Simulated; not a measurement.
# Al on the 1x1 (100) surface of monoclinic HfO2 (cut with top plane 2 O), one in a 1x1 cell, started at the site 'hollow O-O-O over O at depth 6.8 Å'

Host crystal: monoclinic HfO2, with a band gap (PBE, scalar-relativistic without spin-orbit coupling).

The numbers are results of PBE (plane waves to 420 eV, PAW), not measurements.

Slab: 25 atoms, 9.3 Å thick at the start under the adsorbate (thin: gaps and levels are the slab's own); k 4x4x1, smearing 0.01 eV, dipole-corrected; 12 atoms held, the rest relaxed; no symmetry held; spin-polarised, ending with about 0.6 μB a cell, a value that depends on the mesh; orders that need a larger cell were not tried, no spin-orbit, no U, no dispersion correction. By band count, the slab shows no gap on its mesh. At the end it is bonded to 2 O. In PBE it is, or lies within 0.03 eV of, the lowest of the starts that converged.

```
Item                                                                                                                                                              Result
--------------------------------------------------------------------------------------  --------------------------------------------------------------------------------
adsorption energy against an atom of fcc Al                                                                                                                19.5 kcal/mol
work function of the top face                                                                                                                                    3.28 eV
change of the step from the bottom to the top vacuum level, against the clean slab                                                                              -0.53 eV
energy released by relaxation                                                                                                                                    1.62 eV
height of the binding atom over the mean of the host atoms within 0.3 Å of the top one                                                                           0.659 Å
nearest host atoms of the binding atom                                                                                            O at 1.87 Å, O at 1.87 Å, Hf at 3.08 Å
largest move of a host atom                                                                                                                                       0.78 Å
caution                                                                                 the clean host was not checked against rearrangement in a larger or rattled cell
note                                                                                                     in the relaxation the adsorbate left its starting site by 1.4 Å
cost                                                                                                                              about 90 core-minutes (a rough figure)
```

A negative adsorption energy means that the adsorbate is more stable on the surface than in its reference.
